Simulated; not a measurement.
The reference is SrPtAs (space group P6_3/mmc, No. 194; a = 4.2361 Å, c = 8.9275 Å; a cell from a computed database, its experimental status unchecked).

Calculations: PBEsol (PAW; 420 eV plane waves; no spin-orbit coupling).

For the base:

The volume per atom comes out as 23.12 Å³. The c/a ratio is 2.107.

One thing is altered: Sn takes the place of Pt on all its sites; the structure is relaxed again.

What happens to the volume per atom?

The volume per atom goes up by 5.92 Å³, from 23.12 Å³ to 29.04 Å³.

Predict the new c/a ratio.

The c/a ratio drops by 0.271, from 2.107 to 1.836.

Stability against distortions was not tested. As relaxed here, SrSnAs is a hypothetical phase, not in the database extracts checked. All final runs are without spin polarisation.
